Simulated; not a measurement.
A junction of ZnS and ZnSe (zinc blende or diamond type) with the (001) plane, the lattice of ZnSe, an extra in-plane strain of -2 %, plain interfaces has a valence offset of +0.46 eV and a conduction offset of -0.22 eV (ZnSe less ZnS; cell of 6/6 layers).

Plane-wave PAW runs of the program at 420 eV without spin–orbit coupling: superlattices relaxed at PBE give the line-up of the potential, and HSE06 the edges of the strained bulks, on coarser meshes and at the points of PBE's edges. Conduction edges are the lowest valleys, and lattices are PBE's, which mostly lie over measured ones. Materials are held in the type named, stable or not, and perovskites are cubic and untilted by symmetry.

The pair is picked from cases where an offset moves by 0.05 eV or more; larger jumps than 0.2 eV per 1 % of strain, or 0.6 eV, are left out as doubtful line-ups.

How do they change on going to an extra in-plane strain of -3 %, all else kept?

The valence offset moves by +0.09 eV to +0.55 eV, and the conduction offset stays within 0.05 eV, at -0.21 eV.
